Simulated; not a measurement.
Consider the formation energy of the neutral P_B in BP (zinc blende, F-43m). Reaction: P (black phosphorus) + 32 BP (zinc blende) → cell A + B (R-3m).

Cell A: a supercell of 64 sites of BP (zinc blende, F-43m) with P on a B site (4 P at 2.16 Å); spin state with PBE: run without spin, k-point mesh 3×3×3.
```yaml
crystal:
  lattice:
    - [9.01439, 0.00000, 0.00000]
    - [0.00000, 9.01439, 0.00000]
    - [0.00000, 0.00000, 9.01439]
  atoms:
    - { symbol: B, position: [0.00000, 0.00000, 0.00000] }
    - { symbol: B, position: [0.99986, 0.24988, 0.24988] }
    - { symbol: B, position: [0.24988, 0.99986, 0.24988] }
    - { symbol: B, position: [0.24988, 0.24988, 0.99986] }
    - { symbol: P, position: [0.12373, 0.12373, 0.37450] }
    - { symbol: P, position: [0.12373, 0.37450, 0.12373] }
    - { symbol: P, position: [0.37450, 0.12373, 0.12373] }
    - { symbol: P, position: [0.36171, 0.36171, 0.36171] }
    - { symbol: B, position: [0.00000, 0.00000, 0.50000] }
    - { symbol: B, position: [0.00014, 0.24988, 0.75012] }
    - { symbol: B, position: [0.24988, 0.00014, 0.75012] }
    - { symbol: B, position: [0.24720, 0.24720, 0.50154] }
    - { symbol: P, position: [0.12495, 0.12495, 0.87505] }
    - { symbol: P, position: [0.12422, 0.37505, 0.62495] }
    - { symbol: P, position: [0.37505, 0.12422, 0.62495] }
    - { symbol: P, position: [0.37505, 0.37505, 0.87578] }
    - { symbol: B, position: [0.00000, 0.50000, 0.00000] }
    - { symbol: B, position: [0.00014, 0.75012, 0.24988] }
    - { symbol: B, position: [0.24720, 0.50154, 0.24720] }
    - { symbol: B, position: [0.24988, 0.75012, 0.00014] }
    - { symbol: P, position: [0.12422, 0.62495, 0.37505] }
    - { symbol: P, position: [0.12495, 0.87505, 0.12495] }
    - { symbol: P, position: [0.37505, 0.62495, 0.12422] }
    - { symbol: P, position: [0.37505, 0.87578, 0.37505] }
    - { symbol: B, position: [0.00000, 0.50000, 0.50000] }
    - { symbol: B, position: [0.99986, 0.75012, 0.75012] }
    - { symbol: B, position: [0.24720, 0.49846, 0.75280] }
    - { symbol: B, position: [0.24720, 0.75280, 0.49846] }
    - { symbol: P, position: [0.12373, 0.62550, 0.87627] }
    - { symbol: P, position: [0.12373, 0.87627, 0.62550] }
    - { symbol: P, position: [0.36171, 0.63829, 0.63829] }
    - { symbol: P, position: [0.37450, 0.87627, 0.87627] }
    - { symbol: B, position: [0.50000, 0.00000, 0.00000] }
    - { symbol: B, position: [0.50154, 0.24720, 0.24720] }
    - { symbol: B, position: [0.75012, 0.00014, 0.24988] }
    - { symbol: B, position: [0.75012, 0.24988, 0.00014] }
    - { symbol: P, position: [0.62495, 0.12422, 0.37505] }
    - { symbol: P, position: [0.62495, 0.37505, 0.12422] }
    - { symbol: P, position: [0.87505, 0.12495, 0.12495] }
    - { symbol: P, position: [0.87578, 0.37505, 0.37505] }
    - { symbol: B, position: [0.50000, 0.00000, 0.50000] }
    - { symbol: B, position: [0.49846, 0.24720, 0.75280] }
    - { symbol: B, position: [0.75012, 0.99986, 0.75012] }
    - { symbol: B, position: [0.75280, 0.24720, 0.49846] }
    - { symbol: P, position: [0.62550, 0.12373, 0.87627] }
    - { symbol: P, position: [0.63829, 0.36171, 0.63829] }
    - { symbol: P, position: [0.87627, 0.12373, 0.62550] }
    - { symbol: P, position: [0.87627, 0.37450, 0.87627] }
    - { symbol: B, position: [0.50000, 0.50000, 0.00000] }
    - { symbol: B, position: [0.49846, 0.75280, 0.24720] }
    - { symbol: B, position: [0.75280, 0.49846, 0.24720] }
    - { symbol: B, position: [0.75012, 0.75012, 0.99986] }
    - { symbol: P, position: [0.63829, 0.63829, 0.36171] }
    - { symbol: P, position: [0.62550, 0.87627, 0.12373] }
    - { symbol: P, position: [0.87627, 0.62550, 0.12373] }
    - { symbol: P, position: [0.87627, 0.87627, 0.37450] }
    - { symbol: P, position: [0.50000, 0.50000, 0.50000] }
    - { symbol: B, position: [0.50154, 0.75280, 0.75280] }
    - { symbol: B, position: [0.75280, 0.50154, 0.75280] }
    - { symbol: B, position: [0.75280, 0.75280, 0.50154] }
    - { symbol: P, position: [0.62495, 0.62495, 0.87578] }
    - { symbol: P, position: [0.62495, 0.87578, 0.62495] }
    - { symbol: P, position: [0.87578, 0.62495, 0.62495] }
    - { symbol: P, position: [0.87505, 0.87505, 0.87505] }
```

Reference: B (R-3m), 12 atoms in the cell, k-point mesh 8×8×8 on the run's own vectors. Conventional cell: a = 4.8607 Å, b = 4.8607 Å, c = 12.4614 Å, α = 90.00°, β = 90.00°, γ = 120.00°.

Reference: P (black phosphorus, Cmce), 4 atoms in the cell, k-point mesh 10×8×10 on the run's own vectors. Conventional cell: a = 3.323 Å, b = 10.191 Å, c = 4.158 Å, α = β = γ = 90.00°.

Reference: BP (zinc blende, F-43m), 64 atoms in the cell, the relaxed perfect crystal repeated, atoms not moved again, k-point mesh 3×3×3 on the run's own vectors.

Computed with an electronic-structure code (plane waves, PAW), its PAW set soft_1, cutoff 500 eV. The structures are at rest with PBE+D3(BJ), within the held lattices; other levels are single points on them. Neutral cells; Fermi-Dirac smearing of at most 0.05 eV in the solids, energies taken to zero width. The lattices are those relaxed with PBE+D3(BJ), so at other levels the solids can be strained. Larger cells are relaxed from a start prepared with the learned potential CHGNet, on a coarser mesh till forces fall under 0.03 eV/Å, which some starts already meet. A dispersion term (D3(BJ), or D4 for r2SCAN) was computed beside these levels and is taken off wherever the name lacks it. Space groups of crystals are read within 0.01 Å. Static lattices, no vibrational contributions. The structures are the rest points that the relaxations reached, not proven lowest. Values are for these cell sizes. Mesh and cell size may move defect energies by 0.1 eV or more. The value holds for the reservoirs listed; other chemical potentials shift it. Cell A has symmetry P-43m within 0.02 Å and got no random move, so less symmetric positions, which may lie lower, weren't tried.

What is the computed value (r2SCAN)?

4.15 eV, for P (black phosphorus) + 32 BP (zinc blende) → cell A + B (R-3m).

The program is an electronic-structure code.
